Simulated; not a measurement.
# Bare MgO wire along [100], square section, 50 atoms a period

Levels: PBE (plane waves to 420 eV, PAW); r2SCAN (plane waves to 500 eV, PAW). Unmarked values and the geometry are of the first. Mesh 1×1×8. No spin polarisation. It repeats along c; a and b span vacuum. An idealised model, cut from the bulk lattice. It keeps the symmetry and period of its start, so it need not be a minimum against all distortions. Buckling under compression is shut out by symmetry and the short period.

period along the axis (50 atoms): 4.090 Å
largest distance between nuclei across the axis: 11.90 Å
energy over the bulk MgO: +207 meV/atom
PBE gap: 3.53 eV, direct at Γ
electron mass along the axis (PBE): 0.56 mₑ
hole mass along the axis (PBE): 1.6 mₑ
valence and conduction edges under the vacuum level (PBE): 5.33 and 1.80 eV
r2SCAN gap at this geometry: 4.17 eV
axial stiffness dF/dε: 389 nN

```
CELL_PARAMETERS angstrom
     19.50000     0.00000     0.00000
      0.00000    19.50000     0.00000
      0.00000     0.00000     4.08971
ATOMIC_POSITIONS crystal
  Mg 0.28781 0.28781 0.00000
  O  0.28427 0.28427 0.50000
  O  0.28046 0.39260 0.00000
  Mg 0.28253 0.39185 0.50000
  Mg 0.28191 0.50000 0.00000
  O  0.27921 0.50000 0.50000
  O  0.28046 0.60740 0.00000
  Mg 0.28253 0.60815 0.50000
  Mg 0.28781 0.71219 0.00000
  O  0.28427 0.71573 0.50000
  O  0.39260 0.28046 0.00000
  Mg 0.39185 0.28253 0.50000
  Mg 0.39175 0.39175 0.00000
  O  0.39178 0.39178 0.50000
  O  0.39099 0.50000 0.00000
  Mg 0.39072 0.50000 0.50000
  Mg 0.39175 0.60825 0.00000
  O  0.39178 0.60822 0.50000
  O  0.39260 0.71954 0.00000
  Mg 0.39185 0.71747 0.50000
  Mg 0.50000 0.28191 0.00000
  O  0.50000 0.27921 0.50000
  O  0.50000 0.39099 0.00000
  Mg 0.50000 0.39072 0.50000
  Mg 0.50000 0.50000 0.00000
  O  0.50000 0.50000 0.50000
  O  0.50000 0.60901 0.00000
  Mg 0.50000 0.60928 0.50000
  Mg 0.50000 0.71809 0.00000
  O  0.50000 0.72079 0.50000
  O  0.60740 0.28046 0.00000
  Mg 0.60815 0.28253 0.50000
  Mg 0.60825 0.39175 0.00000
  O  0.60822 0.39178 0.50000
  O  0.60901 0.50000 0.00000
  Mg 0.60928 0.50000 0.50000
  Mg 0.60825 0.60825 0.00000
  O  0.60822 0.60822 0.50000
  O  0.60740 0.71954 0.00000
  Mg 0.60815 0.71747 0.50000
  Mg 0.71219 0.28781 0.00000
  O  0.71573 0.28427 0.50000
  O  0.71954 0.39260 0.00000
  Mg 0.71747 0.39185 0.50000
  Mg 0.71809 0.50000 0.00000
  O  0.72079 0.50000 0.50000
  O  0.71954 0.60740 0.00000
  Mg 0.71747 0.60815 0.50000
  Mg 0.71219 0.71219 0.00000
  O  0.71573 0.71573 0.50000
```
